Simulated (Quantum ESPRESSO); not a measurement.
# Short convergence ladders for Sr (Fm-3m, 1 atom in the cell)

```xyz
1
Lattice="0.0000 3.0309 3.0309 3.0309 0.0000 3.0309 3.0309 3.0309 0.0000" Properties=species:S:1:pos:R:3 pbc="T T T"
Sr     0.0000     0.0000     0.0000
```

Base method: PBE, PseudoDojo standard norm-conserving (PBE) pseudopotentials (plane waves; Quantum ESPRESSO).

Base settings: ecutwfc = 70 Ry; occupations = smearing; smearing = fermi-dirac; degauss = 0.0073499 Ry; potentials = {Sr: Sr.upf}; K_POINTS = automatic 6 6 6 0 0 0; conv_thr = 1e-08 Ry; mixing_beta = 0.4.

The count of work is k-points × plane waves × bands × iterations; it is no time. Core times come from one kind of shared machine, to one figure; runs under 30 s give none.

**The cutoff for other potential files**

Level: DFT, PBE, plane waves, PSlibrary ultrasoft (PBE) pseudopotentials.

In this ladder: pseudopotentials = {Sr: Sr.pbe-spn-rrkjus_psl.1.0.0.UPF}. Moved along: ecutrho, kept at 7 times ecutwfc, so the steps show both cutoffs' errors together.

The second cell is the first with its lattice scaled by 0.98.

The mesh stays at the base's, so the ladder's end is converged at best in this setting alone.

Only quantities that move along the ladder and can be compared are tabulated.

```tsv
ecutwfc	free energy less the last step's (meV/atom)	energy of the compressed cell less the first (meV/atom)	pressure (GPa)	count of work / last
20 Ry	625.31	9.13	-6.46	0.11
25 Ry	163.81	6.06	-2.21	0.15
31 Ry	33.94	5.42	-0.60	0.20
38 Ry	11.93	5.25	-0.14	0.28
45 Ry	11.23	5.27	-0.12	0.35
54 Ry	6.49	5.32	-0.18	0.46
68 Ry	1.03	5.30	-0.12	0.65
90 Ry	0.00	5.28	-0.12	1.0
```

Coarsest ecutwfc that holds the energy of the compressed cell less the first within 0.5 meV/atom of the last step, with all finer ones: 31 Ry, at 0.20 of the last step's count of work; the step before is off by 0.77 meV/atom.

Coarsest ecutwfc that holds the pressure within 1 GPa of the last step, with all finer ones: 31 Ry, at 0.20 of the last step's count of work; the step before is off by 2.1 GPa.

Coarsest ecutwfc that holds the free energy within 5 meV/atom of the last step, with all finer ones: 68 Ry; the step before is off by 6.5 meV/atom.

Two neighbours can agree and both be off: 38 Ry and 45 Ry differ by 0.70 meV/atom in the free energy, yet lie about 11 meV/atom from the last step.

At the lowest cutoff the pressure lies 6.3 GPa under the last step's, the usual sign of Pulay stress in an incomplete plane-wave basis.

**The cutoff for other potential files**

Level: DFT, PBE, plane waves, PseudoDojo stringent norm-conserving (PBE) pseudopotentials.

The second cell is the first with its lattice scaled by 0.98.

The mesh stays at the base's, so the ladder's end is converged at best in this setting alone.

Only quantities that move along the ladder and can be compared are tabulated.

| ecutwfc | free energy less the last step's (meV/atom) | energy of the compressed cell less the first (meV/atom) | pressure (GPa) | count of work / last |
|---|---|---|---|---|
| 29 Ry | 1752.19 | 6.02 | -14.53 | 0.12 |
| 36 Ry | 576.56 | 6.36 | -6.83 | 0.15 |
| 46 Ry | 91.37 | 5.54 | -1.76 | 0.21 |
| 55 Ry | 11.43 | 5.26 | -0.42 | 0.28 |
| 65 Ry | 0.76 | 5.20 | -0.13 | 0.36 |
| 78 Ry | 0.40 | 5.20 | -0.11 | 0.47 |
| 98 Ry | 0.20 | 5.20 | -0.11 | 0.65 |
| 130 Ry | 0.00 | 5.19 | -0.11 | 1.0 |

Coarsest ecutwfc that holds the pressure within 0.1 GPa of the last step, with all finer ones: 65 Ry, at 0.36 of the last step's count of work; the step before is off by 0.31 GPa.

Coarsest ecutwfc that holds the energy of the compressed cell less the first within 0.2 meV/atom of the last step, with all finer ones: 55 Ry, at 0.28 of the last step's count of work; the step before is off by 0.35 meV/atom.

Coarsest ecutwfc that holds the free energy within 5 meV/atom of the last step, with all finer ones: 65 Ry, at 0.36 of the last step's count of work; the step before is off by 11 meV/atom.

The energy difference between the two cells stays within 1 meV/atom of the last step's from 46 Ry on, the total only from 65 Ry on: much of the error is common to both cells and cancels.

At the lowest cutoff the pressure lies 14.4 GPa under the last step's, the usual sign of Pulay stress in an incomplete plane-wave basis.

**The relaxed cell against the cutoff**

In this ladder: calculation = vc-relax; tprnfor = default; tstress = default.

The mesh stays at the base's, so the ladder's end is converged at best in this setting alone.

Only quantities that move along the ladder and can be compared are tabulated.

```tsv
ecutwfc	relaxed volume (Å³/atom)	relaxation steps	core time / last (rough)
35 Ry	43.310	5	–
42 Ry	48.455	5	–
49 Ry	52.080	5	–
60 Ry	54.903	5	–
70 Ry	55.263	5	0.3
84 Ry	55.262	5	0.5
105 Ry	55.266	5	0.5
140 Ry	55.269	5	1
```

Coarsest ecutwfc that holds the relaxed volume within 0.276 Å³/atom of the last step, with all finer ones: 70 Ry, at about 0.3 of the last step's time; the step before is off by 0.37 Å³/atom.

At the lowest cutoff the cell relaxes to a volume 22 % smaller than at the highest.

On the base run: the starting cell has typed, rounded lattice constants, without a prior relaxation at this level. Its lattice was rescaled by up to half a per cent.
